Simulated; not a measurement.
# GaSb/ZnTe (001) superlattice on ZnTe, mixed-anion interfaces in a 1x2 pattern

A (001) superlattice of 6 double layers of GaSb and 6 of ZnTe (both in the zinc blende type), in-plane lattice that of ZnTe; at each interface one plane holds the two anions half and half, in a 1x2 pattern; the cell holds Te12Sb12Ga12Zn12.

The numbers are results of PBE (plane waves to 420 eV, PAW), not measurements. Scalar-relativistic, without spin–orbit coupling; with elements this heavy it can move edges by tenths of an eV. Its k-point mesh 7×4×1, Fermi–Dirac width 0.01 eV.

- period = 37.30 Å
- in-plane lattice vector = 4.370 Å
- PBE gap of the superlattice over the mesh and listed points off it = under 0.05 eV, a closing that PBE's small gaps can cause

```
CELL_PARAMETERS angstrom
      4.36992     0.00000     0.00000
      0.00000     8.73984     0.00000
      0.00000     0.00000    37.29644
ATOMIC_POSITIONS crystal
  Te 0.50000 0.00000 0.00099
  Sb 0.50000 0.50000 0.99819
  Ga 0.50000 0.26236 0.04253
  Ga 0.50000 0.73764 0.04253
  Sb 0.00000 0.24719 0.08413
  Sb 0.00000 0.75281 0.08413
  Ga 0.00000 0.00000 0.12663
  Ga 0.00000 0.50000 0.12528
  Sb 0.50000 0.00000 0.16827
  Sb 0.50000 0.50000 0.16727
  Ga 0.50000 0.25140 0.20959
  Ga 0.50000 0.74860 0.20959
  Sb 0.00000 0.25126 0.25140
  Sb 0.00000 0.74874 0.25140
  Ga 0.00000 0.00000 0.29279
  Ga 0.00000 0.50000 0.29369
  Sb 0.50000 0.00000 0.33453
  Sb 0.50000 0.50000 0.33554
  Ga 0.50000 0.24767 0.37689
  Ga 0.50000 0.75233 0.37689
  Sb 0.00000 0.25534 0.41865
  Sb 0.00000 0.74466 0.41865
  Ga 0.00000 0.00000 0.45794
  Ga 0.00000 0.50000 0.46263
  Te 0.50000 0.00000 0.50275
  Sb 0.50000 0.50000 0.50284
  Zn 0.50000 0.25847 0.54399
  Zn 0.50000 0.74153 0.54399
  Te 0.00000 0.24687 0.58564
  Te 0.00000 0.75313 0.58564
  Zn 0.00000 0.00000 0.62777
  Zn 0.00000 0.50000 0.62638
  Te 0.50000 0.00000 0.66907
  Te 0.50000 0.50000 0.66803
  Zn 0.50000 0.25124 0.70991
  Zn 0.50000 0.74876 0.70991
  Te 0.00000 0.25113 0.75139
  Te 0.00000 0.74887 0.75139
  Zn 0.00000 0.00000 0.79235
  Zn 0.00000 0.50000 0.79312
  Te 0.50000 0.00000 0.83376
  Te 0.50000 0.50000 0.83470
  Zn 0.50000 0.24797 0.87558
  Zn 0.50000 0.75203 0.87558
  Te 0.00000 0.25054 0.91715
  Te 0.00000 0.74946 0.91715
  Zn 0.00000 0.00000 0.95764
  Zn 0.00000 0.50000 0.95979
```
